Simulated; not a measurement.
A geometry from early in the relaxation of the (000-1) surface of wurtzite CdS, S-terminated, 2x2 with 3 H on 4 top atoms (bottom of the slab: 2 H on 4 bottom sites).

Host crystal: wurtzite CdS, with a band gap (PBE, scalar-relativistic without spin-orbit coupling).

```yaml
crystal:
  lattice:
    - [8.39264, 0.00000, 0.00000]
    - [-4.19632, 7.26824, 0.00000]
    - [0.00000, 0.00000, 30.50000]
  atoms:
    - { symbol: Cd, position: [0.33533, 0.16467, 0.31941] }
    - { symbol: Cd, position: [0.83111, 0.16888, 0.33094] }
    - { symbol: Cd, position: [0.33112, 0.66889, 0.33094] }
    - { symbol: Cd, position: [0.83533, 0.66467, 0.31941] }
    - { symbol: S, position: [0.16740, 0.33260, 0.35174] }
    - { symbol: S, position: [0.66604, 0.33395, 0.35355] }
    - { symbol: S, position: [0.16605, 0.83396, 0.35355] }
    - { symbol: S, position: [0.66739, 0.83261, 0.35175] }
    - { symbol: Cd, position: [0.16667, 0.33333, 0.43659] }
    - { symbol: Cd, position: [0.66667, 0.33333, 0.43659] }
    - { symbol: Cd, position: [0.16667, 0.83333, 0.43659] }
    - { symbol: Cd, position: [0.66667, 0.83333, 0.43659] }
    - { symbol: S, position: [0.33333, 0.16667, 0.46425] }
    - { symbol: S, position: [0.83333, 0.16667, 0.46425] }
    - { symbol: S, position: [0.33333, 0.66667, 0.46425] }
    - { symbol: S, position: [0.83333, 0.66667, 0.46425] }
    - { symbol: Cd, position: [0.33376, 0.16624, 0.54757] }
    - { symbol: Cd, position: [0.83241, 0.16607, 0.54756] }
    - { symbol: Cd, position: [0.33393, 0.66759, 0.54756] }
    - { symbol: Cd, position: [0.83326, 0.66674, 0.54826] }
    - { symbol: S, position: [0.16663, 0.33337, 0.57697] }
    - { symbol: S, position: [0.66596, 0.33179, 0.57680] }
    - { symbol: S, position: [0.16821, 0.83404, 0.57680] }
    - { symbol: S, position: [0.66588, 0.83412, 0.57688] }
    - { symbol: Cd, position: [0.16667, 0.33333, 0.65954] }
    - { symbol: Cd, position: [0.67504, 0.35010, 0.66009] }
    - { symbol: Cd, position: [0.14990, 0.82496, 0.66009] }
    - { symbol: Cd, position: [0.67505, 0.82495, 0.66012] }
    - { symbol: S, position: [0.33472, 0.16528, 0.68859] }
    - { symbol: S, position: [0.83059, 0.16532, 0.68859] }
    - { symbol: S, position: [0.33468, 0.66941, 0.68859] }
    - { symbol: S, position: [0.83335, 0.66665, 0.69205] }
    - { symbol: H, position: [0.33311, 0.16689, 0.26384] }
    - { symbol: H, position: [0.83312, 0.66688, 0.26385] }
    - { symbol: H, position: [0.33374, 0.16625, 0.73401] }
    - { symbol: H, position: [0.83249, 0.16622, 0.73400] }
    - { symbol: H, position: [0.33378, 0.66751, 0.73400] }
```

Model: 37-atom slab, 14.3 Å thick at the start with caps and adatoms, 3x3x1 mesh, Fermi-Dirac 0.025 eV, dipole correction, one frame; start symmetry kept, larger cells not searched; spin-polarised, no spin-orbit, no U.

Q: Which of the free atoms feel forces over three tenths of the largest in PBE, and what are they? Held atoms (counted from 1): 9, 10, 11, 12, 13, 14, 15, 16.

A: 

| atom | Fx (eV/Å) | Fy | Fz |
|---|---|---|---|
| H35 | -0.01 | 0.01 | -0.59 |
| H36 | 0.01 | 0.01 | -0.59 |
| H37 | 0.00 | -0.02 | -0.59 |
| S29 | 0.06 | -0.03 | 0.57 |
| S30 | -0.06 | -0.03 | 0.57 |
| S31 | 0.00 | 0.06 | 0.57 |
| Cd2 | -0.08 | 0.04 | 0.55 |
| Cd3 | -0.08 | 0.05 | 0.55 |
| S32 | 0.00 | 0.00 | 0.37 |
| Cd26 | 0.00 | 0.32 | -0.13 |
| Cd27 | -0.28 | -0.16 | -0.13 |
| H33 | -0.01 | 0.00 | -0.35 |
| H34 | -0.01 | 0.00 | -0.35 |
| Cd28 | 0.28 | -0.16 | -0.12 |
| Cd1 | 0.14 | -0.08 | -0.19 |
| Cd4 | 0.14 | -0.08 | -0.19 |
